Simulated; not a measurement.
Consider this model of amorphous Si24O12C12N20H8.

```xyz
76
Lattice="9.6741 -0.2488 0.3520 -0.2488 9.7988 0.4007 0.3520 0.4007 9.9250" Properties=species:S:1:pos:R:3 pbc="T T T"
Si     9.4677     5.4208     1.0074
Si     1.8688     9.4479     1.8545
Si     6.2520     3.1978     8.1272
Si     5.3185     7.1873     8.3969
Si     4.7554     1.7653     5.8774
Si     8.1411     8.4303     5.7019
Si     0.6924     3.7353     4.9654
Si     3.3413     7.2443     0.6400
Si     3.5119     9.8277     9.9164
Si     2.6012     1.2695     7.8281
Si     6.6744     5.2982     5.8921
Si     1.5964     1.0191     3.4170
Si     4.0751     5.7568     6.0296
Si     7.4715    -0.0014     2.3523
Si     4.5861     1.0118     3.0205
Si     4.9318     4.6025     0.8829
Si     1.8588     7.9734     4.4870
Si     2.7012     4.1826     7.1543
Si     6.9515     7.1866     0.9535
Si     3.9476     3.9274     4.1518
Si     6.6139     2.0183     0.6349
Si     9.3881     1.0186     7.1075
Si     5.8511     9.3074     5.2748
Si     7.7203     8.7433     8.2696
O      6.9839     8.6520     1.6200
O      8.5546     6.7647     0.9431
O      1.6124     9.5465     4.8559
O      6.1114     0.8724     5.7789
O      1.0920     2.4352     3.9635
O      0.7387     7.0417     5.2151
O      9.1064     0.0841     5.7260
O      0.9972     5.7722     1.7849
O      4.5304     9.3957     4.3196
O      3.5104     0.9122     6.4584
O      5.0670     2.8918     7.0289
O      7.0751     4.3312     7.2555
C      9.3650     2.0540     1.5016
C      9.0119     6.8238     5.4417
C      9.1752     0.7991     1.9944
C      2.5212     4.3948     5.2876
C      5.7607     6.0370     1.8150
C      7.0169     1.5947     8.7984
C      3.4178     5.8463     2.3847
C      1.4918     5.3405     8.0868
C      2.1278     6.5751     2.0470
C      8.2661     2.8821     1.1126
C      5.7556     6.7648     6.6675
C      8.4396     5.5737     5.1608
N      6.6350     7.8095     9.3016
N      1.9200     7.8306     2.7365
N      6.0828     1.1249     2.0617
N      0.9731     5.9059     8.9843
N      7.2294     9.1041     4.3030
N      5.1910     4.8923     4.9636
N      6.3621     8.0964     6.4194
N      3.7237     4.4954     2.4009
N      9.0894     4.4557     4.8297
N      4.4513     6.7139     2.0384
N      9.6712     2.6645     6.7285
N      4.4608     2.2871     4.2305
N      8.3257     4.1687     0.9784
N      0.5773     0.3096     2.1542
N      7.9480     0.6902     8.1205
N      2.5646     2.9092     8.2003
N      3.0007     0.9173     2.3717
N      4.3869     6.1057     9.6101
N      5.8653     3.6632     9.8856
N      1.0580     0.5868     7.5743
H      0.7513     9.3706     8.0748
H      6.0479     1.0448     8.9168
H      3.1195     7.4046     5.1512
H      8.9061     3.2662     7.0467
H      4.2530     8.1975     8.1283
H      3.7001     5.5878     9.0313
H      6.1642     5.6675     2.7693
H      0.6981     2.7344     1.1172
```

Level of theory: PBE, scalar-relativistic without spin-orbit coupling (plane waves to 420 eV, PAW).

It comes from a melt-quench run on a machine-learned potential (CHGNet), relaxed afterwards by DFT. O and N atoms were pushed apart under 1.9 Å during the dynamics, to hinder bonds among them. The hot cell started wider than the set density and was brought back towards it in steps. It is the lowest in DFT energy of 2 quenches. It is a model cell: composition and starting density were chosen by hand, and all elements were melted together. No dispersion term was used. Its density started from a set value of 2.30 and ended at 2.30 g/cm³. The quench (nominally 710 K/ps over its main leg) was far faster than any real one, so the model tends to hold more defects than a real film. One small periodic cell is one sample of the glass; other quenches scatter about these values. The volume was held where the preparation left it and the shape relaxed, at a PBE pressure of -0.5 GPa (tension). Stress components on the final sampling reach 0.6 GPa. On a 2×2×2 Γ-centred mesh force components of up to 0.17 eV/Å stay, since the relaxation ran on the zone centre alone.

Cut-offs for bonds: Si-Si 2.60 Å, Si-O 1.92 Å, Si-C 2.19 Å, Si-N 2.12 Å, Si-H 1.72 Å, O-O 1.58 Å, O-C 1.62 Å, O-N 1.64 Å, O-H 1.16 Å, C-C 1.78 Å, C-N 1.70 Å, C-H 1.32 Å, N-N 1.70 Å, N-H 1.26 Å, H-H 0.90 Å. Two cations that share two anions don't count as bonded, nor two that share one unless they lie closer than Si-Si 2.38 Å, Si-C 2.00 Å, C-C 1.63 Å.

**Question.** Give the coordination numbers, mean bond lengths and angles.

**Answer.** 
* **Mean coordination of Si**: 3.83 (1 with 2, 2 with 3, 21 with 4)
* **Mean coordination of O**: 2.00 (12 with 2)
* **Mean coordination of C**: 3.25 (1 with 2, 7 with 3, 4 with 4)
* **Mean coordination of N**: 2.85 (4 with 2, 15 with 3, 1 with 4)
* **Mean coordination of H**: 1.00 (8 with 1)
* **Mean Si-N bond**: 1.776 Å (spread 0.070 Å, 44 counted)
* **Mean Si-O bond**: 1.650 Å (spread 0.030 Å, 22 counted)
* **Mean Si-C bond**: 1.916 Å (spread 0.053 Å, 16 counted)
* **Mean C-N bond**: 1.388 Å (spread 0.092 Å, 10 counted)
* **Bond angle at Si**: mean 109.0°, spread 12.8°
* **Bond angle at O**: mean 135.7°, spread 13.4°
* **Bond angle at C**: mean 114.5°, spread 14.8°
* **Bond angle at N**: mean 117.7°, spread 18.0°

**Question.** Which atoms depart from the most common coordination of their element?

**Answer.** Si9 has 3 (Si2 2.27 Å, Si8 2.28 Å, Si10 2.39 Å); Si13 has 3 (N54 1.77 Å, C47 2.06 Å, Si18 2.37 Å; C40 at 2.20 Å just beyond); Si24 has 2 (N63 1.76 Å, N49 1.76 Å; Si6 at 2.62 Å just beyond); C41 has 4 (H75 1.10 Å, N58 1.49 Å, Si19 1.87 Å, Si16 1.90 Å); C42 has 4 (H70 1.12 Å, N63 1.46 Å, Si3 1.90 Å, Si21 1.95 Å); C44 has 2 (N52 1.18 Å, Si18 1.92 Å); C45 has 4 (O32 1.41 Å, N50 1.45 Å, C43 1.52 Å, Si8 1.97 Å); C47 has 4 (N55 1.48 Å, Si4 1.83 Å, Si11 1.90 Å, Si13 2.06 Å); N52 has 2 (C44 1.18 Å, Si1 1.81 Å); N57 has 2 (C48 1.33 Å, Si7 1.68 Å); N61 has 2 (C46 1.29 Å, Si1 1.69 Å); N64 has 2 (Si18 1.65 Å, Si10 1.68 Å); N66 has 4 (H74 1.04 Å, Si16 1.86 Å, Si4 1.87 Å, Si8 1.94 Å).
